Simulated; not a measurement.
Start from BAs in the zinc blende structure (space group F-43m, No. 216).

```
BAs
1.0
    0.00000     2.39193     2.39193
    2.39193     0.00000     2.39193
    2.39193     2.39193     0.00000
B As
1 1
Cartesian
  0.00000   0.00000   0.00000
  1.19596   1.19596   1.19596
```

Cartesian axes are those of the cell as printed.

Level of theory: Kohn–Sham DFT with the r2SCAN functional, run with PAW and 500 eV plane waves, no spin-orbit coupling.

Before the change:

| Property | Result |
|---|---|
| Valence-band top at Γ | 0.00, 0.00, 0.00 eV |
| Valley order | a point along ⟨100⟩, about 1.0 Å⁻¹ from Γ 1.38 eV |

One thing is altered: biaxial strain +0.50 %, plane normal [001], relaxed out of plane (Cartesian); in-plane vectors clamped, the third vector and the atoms free.

Predict the new valence-band top at Γ.

The valence-band top at Γ (three highest levels, from the VBM) goes from 0.00, 0.00, 0.00 eV to 0.00, -0.07, -0.07 eV.

What does the calculation give for the valley order after the change?

The valley order (the lowest conduction-band minima on the path, energy above the VBM, named in the base's zone) goes from a point along ⟨100⟩, about 1.0 Å⁻¹ from Γ 1.38 eV to a point along [001], about 1.1 Å⁻¹ from Γ 1.27 eV; a point along [100], about 1.1 Å⁻¹ from Γ 1.37 eV. The minima are read off coarsely spaced points on the path, so neither the shift from 1.0 to 1.1 Å⁻¹ nor the small change of the [100] valley's energy is resolved. The [001] valley's drop below the [100] valley is.

Predict the new in-plane stress.

The mean in-plane stress (compression positive) is -1.6 GPa.

The levels and masses belong to the bands next to the band gap. Stability against distortions was not tested.
